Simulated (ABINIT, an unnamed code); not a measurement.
An unnamed-code input for a self-consistent single point of TeSe₂ (C2, 3 atoms in the cell) (DFT, PBEsol, plane waves, PAW files made with PBE):

Unnamed-code input:
```yaml
crystal:
  lattice:
    - [4.095323, -2.213418, 0.000000]
    - [4.095323, 2.213418, 0.000000]
    - [-0.148332, 0.000000, 5.350874]
  atoms:
    - { symbol: Te, position: [0.753780, 0.246220, 0.500000] }
    - { symbol: Se, position: [0.014080, 0.767860, 0.840240] }
    - { symbol: Se, position: [0.232140, 0.985920, 0.159760] }
kpoints:
  mp_grid: { grid: [6, 6, 4] }
hamiltonian:
  xc: pbesol
  pseudopotentials: { paw: { folder: ./paw }, kind: paw }
scf:
  occupations: { method: fixed }
output:
  forces: true
  eigenvalues: true
  stress: true
```

Task: Write the same calculation as an input for ABINIT.

Result: One input that does it (others would too):

```
# TeSe2, PseudoDojo nc-sr-04 PBEsol standard
pp_dirpath "./"
pseudos "Te.upf, Se.upf"
acell 3*1.0
rprim
         7.7390388619   -4.1827538193    0.0000000000
         7.7390388619    4.1827538193    0.0000000000
        -0.2803068555    0.0000000000   10.1116863874
natom 3
ntypat 2
znucl 52 34
typat 1 2 2
xcart
         4.0211570000   -1.1234424401    2.6754370000
         3.0776623869    1.6684302200    4.4960183698
         4.9646516131    1.6684302200    0.8548556302
      Angstrom
ecut 1170 eV
occopt 1
nband 26
kptopt 1
ngkpt 6 6 4
nshiftk 1
shiftk 0 0 0
nstep 80
tolvrs 1.0e-11
diemac 12
prtwf 0
prtden 0
```

Basis settings and potentials, where a program has them, do not carry over. This input uses DFT, PBEsol, plane waves, norm-conserving pseudopotentials (PseudoDojo nc-sr-04 PBEsol standard).

The starting cell comes from a database of computed structures (which also holds hypothetical and non-ambient phases and stackings), without a prior relaxation at this level. Its lattice was rescaled by a random factor within 2.5 % of one.
